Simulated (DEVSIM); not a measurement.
Device: abrupt In0.49Ga0.51P n-p junction, at 250 K.

Layer 1 from the left is In0.49Ga0.51P, thickness (μm) 44.0, Nd (cm⁻³) 7.4e16, τn (s) 1.2e-8, τp (s) 1.2e-8. Layer 2 from the left is In0.49Ga0.51P, thickness (μm) 32.0, Na (cm⁻³) 3.1e15, τn (s) 1.2e-8, τp (s) 1.2e-8.

Left contact: ohmic. Right contact: ohmic. Voltage is applied to the left contact. Recombination: SRH at mid-gap, radiative. Mobility is constant in doping.

The device is made up for the run: typed textbook-type constants, with dimensions and the other settings drawn at random. Values at 300 K; Nc and Nv go as T^1.5, mobilities as T to minus their exponent, the gap by Varshni's rule with the affinity fixed.

In0.49Ga0.51P: gap (eV) 1.89, affinity (eV) 4, permittivity 11.8, Nc (cm⁻³) 9e17, Nv (cm⁻³) 1.3e19, μn (cm²/Vs) 1500, μp (cm²/Vs) 80, T exponent of μn 1.66, T exponent of μp 2, B (cm³/s) 1e-10, Varshni α (eV/K) 0.0005, Varshni β (K) 250.

DEVSIM, 1D drift-diffusion, Boltzmann statistics, complete ionisation; no tunnelling, impact ionisation, image-force lowering or self-heating.

What does the simulation give for the dark forward voltage at 1 A/cm², the largest field in the device at zero bias, the potential step across the device at zero bias?

dark forward voltage at 1 A/cm² 1.587 V; largest field in the device at zero bias 39000 V/cm; potential step across the device at zero bias 1.688 V.
